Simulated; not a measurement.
# YN: response to strain

The parent structure is YN in the rock salt structure (space group Fm-3m, No. 225; a = 4.906 Å). Axes: x, y, z lie along the cube axes.

Strains are applied to the cell and any free atomic positions relax; under biaxial strain the out-of-plane vector relaxes too.

All numbers come from DFT with PBE, PAW potentials and a 420 eV plane-wave cutoff, spin-orbit coupling left out.

Notes on the quantities. energy relative to the base: free energy F.

```csv
change,band gap,energy relative to the base,space group
base,0.21 eV,0 meV/atom,Fm-3m (No. 225)
"biaxial strain +3.61 %, plane normal [001], relaxed out of plane",0.06 eV,+37 meV/atom,I4/mmm (No. 139)
uniaxial strain ε_yy = −3.43 %,zero,+20 meV/atom,I4/mmm (No. 139)
tensor shear ε_xz = −3.61 %,zero,+30 meV/atom,Immm (No. 71)
tensor shear ε_xy = −0.58 %,[?],[?],Immm (No. 71)
```

**Question.** What belongs in the blanks?

**Answer.** 
- tensor shear ε_xy = −0.58 %, band gap: 0.18 eV
- tensor shear ε_xy = −0.58 %, energy relative to the base: +0.8 meV/atom

A case with no gap was solved on a k-mesh chosen for an insulator, which is coarse for it. Stability against distortions was not tested. The base started in Pnma and relaxed to Fm-3m at this level. All final runs are without spin polarisation. The zero or small gap of YN can change with the level of theory.
